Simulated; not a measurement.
For Al3Pt2 (P-3m1, No. 164; structure not from a measured cell), LDA (PAW) gives:

* **lattice parameter a**: 4.173 Å
* **c axis length**: 5.150 Å

Question: What does r²SCAN+rVV10 (PAW) give for the same quantities?

Answer: 
- lattice constant a: 4.200 Å (grows by 0.6 %)
- lattice parameter c: 5.181 Å (increases by 0.6 %)

Changes are worked out from the printed values.

Unless a cell is named, each level is at its own relaxed cell (LDA 15.53, r²SCAN+rVV10 15.83 Å³/atom).

Levels without +SOC leave out spin–orbit coupling, which shifts energies and cells of such heavy elements.

The crystal itself was run without spin with r²SCAN+rVV10; a magnetic state was not tried in these runs.

Caveats: the relaxation could not lower the start's symmetry, so the cell can be a saddle point above a distorted one (LDA, r²SCAN+rVV10). The program's density-functional and Hartree–Fock values are scalar-relativistic unless marked +SOC, with PAW data made under PBE.
